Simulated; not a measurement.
The parent structure is HfN in the rock salt structure (space group Fm-3m, No. 225; a = 4.548 Å; relaxed with 0.1 eV smearing). Axes: x, y, z lie along the cube axes.

Structures relaxed with PBE/PAW, spin-orbit coupling left out.

Base:

Simulated powder pattern, Cu Kα, λ = 1.54184 Å (kinematic, ideal powder, no thermal factors, no anomalous dispersion; the 8 strongest lines at most, above 2 %, up to 2θ = 90°):

| 2θ (°) | I/Imax (%) | hkl |
|---|---|---|
| 34.15 | 100 | (111) |
| 39.63 | 68 | (200) |
| 57.30 | 46 | (220) |
| 68.41 | 44 | (311) |
| 71.91 | 16 | (222) |
| 85.38 | 7.7 | (400) |

The change: tensor shear ε_xy = +1.14 % (engineering shear γ = 0.0228); the atoms relax in the strained cell.

After the change:

Simulated powder pattern, Cu Kα, λ = 1.54184 Å (kinematic, ideal powder, no thermal factors, no anomalous dispersion; the 8 strongest lines at most, above 2 %, up to 2θ = 90°):

```tsv
2θ (°)	d (Å)	I/Imax (%)	hkl
33.88	2.646	75	(111)
34.42	2.606	72	(1 -1 1)
39.64	2.274	100	(002)
56.59	1.626	12	(220)
57.30	1.608	45	(202)
67.94	1.380	22	(311)
68.91	1.363	21	(3 -1 1)
71.29	1.323	12	(222)
```

The indices refer to the base's conventional cell; one index is shown for lines that coincide. The space group is now Immm (No. 71).

Stability against distortions was not tested. All final runs are without spin polarisation.
